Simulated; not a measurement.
SnO: response to strain

Base system: SnO (space group P4/nmm, No. 129; layered, stacked along the Cartesian z axis; relaxed with 0.1 eV smearing).

```xyz
4
Lattice="3.7685 0.0000 0.0000 0.0000 3.7685 0.0000 0.0000 0.0000 4.5571" Properties=species:S:1:pos:R:3 pbc="T T T"
Sn     1.8843     0.0000     3.4004
Sn     0.0000     1.8843     1.1567
O      1.8843     1.8843     0.0000
O      0.0000     0.0000     0.0000
```

Cartesian axes are those of the cell as printed.

Strains are applied to the cell and any free atomic positions relax.

Calculations: PBEsol-D3(BJ) (PAW; 420 eV plane waves; scalar-relativistic without spin-orbit coupling).

Notes on the quantities. energy relative to the base: free energy F; pressure: mean of the normal stresses, compression positive.

```json
[
 {"variant": "base", "largest internal atomic displacement": "–", "shortest interatomic distance": "2.211 Å", "energy relative to the base": "0 meV/atom", "pressure": "0.0 GPa"},
 {"variant": "tensor shear ε_xz = +0.33 %", "largest internal atomic displacement": "–", "shortest interatomic distance": "2.210 Å", "energy relative to the base": "+0.1 meV/atom", "pressure": "0.0 GPa"},
 {"variant": "tensor shear ε_xz = +1.67 %", "largest internal atomic displacement": "(withheld)", "shortest interatomic distance": "(withheld)", "energy relative to the base": "(withheld)", "pressure": "0.1 GPa"},
 {"variant": "tensor shear ε_xz = +1.33 %", "largest internal atomic displacement": "0.021 Å", "shortest interatomic distance": "2.206 Å", "energy relative to the base": "+1.4 meV/atom", "pressure": "0.1 GPa"},
 {"variant": "tensor shear ε_xz = +2.00 %", "largest internal atomic displacement": "0.031 Å", "shortest interatomic distance": "2.203 Å", "energy relative to the base": "+3.2 meV/atom", "pressure": "0.1 GPa"},
 {"variant": "tensor shear ε_xz = +1.00 %", "largest internal atomic displacement": "0.016 Å", "shortest interatomic distance": "2.207 Å", "energy relative to the base": "+0.8 meV/atom", "pressure": "0.0 GPa"},
 {"variant": "tensor shear ε_xz = +0.67 %", "largest internal atomic displacement": "0.010 Å", "shortest interatomic distance": "2.209 Å", "energy relative to the base": "+0.4 meV/atom", "pressure": "0.0 GPa"}
]
```

Q: Complete the table.

A: 
- tensor shear ε_xz = +1.67 %, largest internal atomic displacement: 0.026 Å
- tensor shear ε_xz = +1.67 %, shortest interatomic distance: 2.205 Å
- tensor shear ε_xz = +1.67 %, energy relative to the base: +2.2 meV/atom

No phonon test of stability was made. All final runs are without spin polarisation.
